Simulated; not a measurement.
Structures of equal composition on the (0001) surface of wurtzite GaN (Ga plane on top): 2x2 N adatom at H3; 2x2 N adatom at T1; 2x2 N adatom at T4. The slabs share one bottom face, and each structure is named by its start. These are constructed structures in small cells; real faces may alloy, dewet or reconstruct in larger ones, and not all known structures of the face are among them. Slabs of about 14 Å with all that they carry, Fermi-Dirac smearing of 0.025 eV. Bottom of the slabs: H caps. Relaxed from the named starts with such symmetry as they have, on meshes of like density; energies extrapolated to zero smearing; no spin-orbit coupling, no U. Spin-polarised runs, if any, are marked in brackets, and their order is one that fits the cell; the others ran without spin. Where a second, spin-polarised start was run, the lower counts.

Host crystal: wurtzite GaN, with a band gap (PBE, scalar-relativistic without spin-orbit coupling).

The numbers are results of r2SCAN, at the PBE geometry (plane waves to 500 eV, PAW), not measurements.

Problem. Order them by energy per 1x1 cell (lowest first) at the level r2SCAN, at the PBE geometry.

Solution. 2x2 N adatom at H3 (0.000 eV, gap 0.49 eV on the mesh), 2x2 N adatom at T4 (0.528 eV, gap 0.48 eV on the mesh), 2x2 N adatom at T1 (0.944 eV, no gap over 0.04 eV on the mesh)
